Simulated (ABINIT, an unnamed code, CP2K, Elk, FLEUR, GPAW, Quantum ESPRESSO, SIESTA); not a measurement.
**Code comparison for Be2C (Fm-3m, 3 atoms in the cell)**

Self-consistent single point.

```
CELL_PARAMETERS angstrom
      0.00000     2.15685     2.15685
      2.15685     0.00000     2.15685
      2.15685     2.15685     0.00000
ATOMIC_POSITIONS crystal
  Be 0.75000 0.75000 0.75000
  Be 0.25000 0.25000 0.25000
  C  0.00000 0.00000 0.00000
```

Shared settings, as the unnamed code writes them: kpoints.mp_grid.grid = 7 7 7; scf.occupations.method = fermi_dirac; scf.occupations.width = 0.0007 Ry. Potentials and cutoffs stand in the table.

```tsv
code	model	pressure (GPa)	gap on the mesh (eV)	cutoff
SIESTA	LDA PW92, numerical atomic orbitals DZP, PseudoDojo LDA standard norm-conserving potentials (rewritten from UPF to PSML)	-4.90	1.491	grid 300 Ry
Elk	LDA (PW92), all-electron FP-LAPW, Elk's shipped species files, APW+lo basis with extra local orbitals	–	1.422	rgkmax 8
Quantum ESPRESSO	LDA (PZ), GBRV 1.5 ultrasoft (LDA) pseudopotentials	-6.90	1.422	40 Ry
GPAW	LDA (Perdew-Wang 92), GPAW PAW datasets LDA (gpaw-data 1.0.1)	–	1.429	900 eV
ABINIT	LDA (PW92), norm-conserving pseudopotentials (PseudoDojo nc-sr-04 LDA standard)	-6.22	1.431	44 Ha
unnamed code	LDA (PW92), default PAW files made with PBE	-6.87	1.425	30.9 Ry
CP2K	LDA (Pade form), GPW, DZVP-MOLOPT-SR-GTH basis, GTH-PADE potentials (GTH_POTENTIALS)	-8.32	2.740	grid 600 Ry
FLEUR	LDA (Perdew-Zunger), all-electron FLAPW (FLEUR), scalar-relativistic valence	–	1.435	Kmax 3.6 1/bohr
```

A dash marks a value that a program does not give, or that is left out as unsure.

Gaps are read on the mesh.

The spread over the programs that give each value: pressure within 3.42 GPa; gap on the mesh within 1.318 eV.

SIESTA and CP2K use small atom-centred bases, whose incompleteness enters pressures, forces and empty levels differently from a plane-wave cutoff. Elk and FLEUR treat all electrons, but the usual bases taken here (sphere radii, linearisation, local orbitals, empty states) were not tested for convergence, so the values are no reference for the others. The unnamed code's pressure is given at a fixed set of plane waves, as the other plane-wave codes print theirs; with its correction for the finite basis it is -6.52 GPa (the shift of 0.35 GPa shows how far the cutoff is from converged). The pressure of GPAW is left out: its cutoff lies under the one at which its stress was checked. The same LDA comes in different parametrisations, which differ slightly. In the pressure, SIESTA (by 1.97) and CP2K (by 1.45) lie more than 1 GPa from the median of the plane-wave programs. In the gap, CP2K (by 1.313) lies more than 0.12 eV from the median of the plane-wave programs.

The starting cell comes from a database of computed structures (which also holds hypothetical and non-ambient phases and stackings), without a prior relaxation at this level. Its lattice was rescaled by a random factor within 2.5 % of one.

Keys are those of the unnamed code.
